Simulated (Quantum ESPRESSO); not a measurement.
Quantum ESPRESSO is run on YN (Fm-3m, 2 atoms in the cell), and the run fails. The aim is a self-consistent single point with DFT, revPBE, plane waves, SSSP 1.1.2 efficiency (PBE) pseudopotentials.

Cell that was meant: a = 3.5137 Å, b = 3.5137 Å, c = 3.5137 Å, α = 60.00°, β = 60.00°, γ = 60.00°.

Part of the input:

```fortran
ATOMIC_POSITIONS crystal
Y     0.0000000000    0.0000000000    0.0000000000
N     0.5000000000    0.5000000000    0.5000000000
CELL_PARAMETERS angstrom
   0.0000000000     2.4845960000     2.4845960000
   2.4845960000     0.0000000000     2.4845960000
   2.4845960000     2.4845960000     0.0000000000
```

Output, abridged:

```
     Self-consistent Calculation

     iteration #  1     ecut=    45.00 Ry     beta= 0.30

---- Real-time Memory Report at c_bands before calling an iterative solver
            83 MiB given to the printing process from OS
            26 MiB allocation reported by mallinfo(arena+hblkhd)
------------------

     negative rho (up, down):  4.384E-02 0.000E+00

     total energy              =    -106.75623783 Ry
     estimated scf accuracy    <       2.03128006 Ry

     iteration #  2     ecut=    45.00 Ry     beta= 0.30

   [... lines left out ...]

     negative rho (up, down):  4.602E-02 0.000E+00

     total energy              =    -106.97867622 Ry
     estimated scf accuracy    <       0.08247722 Ry

     iteration #100     ecut=    45.00 Ry     beta= 0.30

---- Real-time Memory Report at c_bands before calling an iterative solver
            87 MiB given to the printing process from OS
            54 MiB allocation reported by mallinfo(arena+hblkhd)
------------------

     negative rho (up, down):  4.594E-02 0.000E+00

     total energy              =    -106.97805730 Ry
     estimated scf accuracy    <       0.05619317 Ry
     End of self-consistent calculation

     convergence NOT achieved after 100 iterations: stopping

   JOB DONE.
```

Q: What is wrong, and how is it fixed?

A: The fault is no k-points given. Without a K_POINTS card, Quantum ESPRESSO doesn't stop but samples the Brillouin zone at Γ alone, which is far too coarse for this two-atom cell. To fix it, add the k-points. The run ended unconverged after 100 iterations.

An input that runs soundly differs in these lines (not the only fix; some lines may just follow from the change or write a value another way):
```diff
+K_POINTS automatic
+11 11 11  0 0 0
```

With that input, the run converged in 16 iterations: free energy E − TS -1469.1326 eV; top of the valence band (on the code's own zero) 11.59 eV; gap on the k-point mesh 0.36 eV; pressure -3.93 GPa (DFT, revPBE, plane waves, SSSP 1.1.2 efficiency (PBE) pseudopotentials).

On the sound input: the starting cell comes from a database of computed structures (which also holds hypothetical and non-ambient phases and stackings), without a prior relaxation at this level. Its lattice was rescaled by a random factor within 2.5 % of one. With a pressure of about -4 GPa the cell is away from its equilibrium volume at this level.
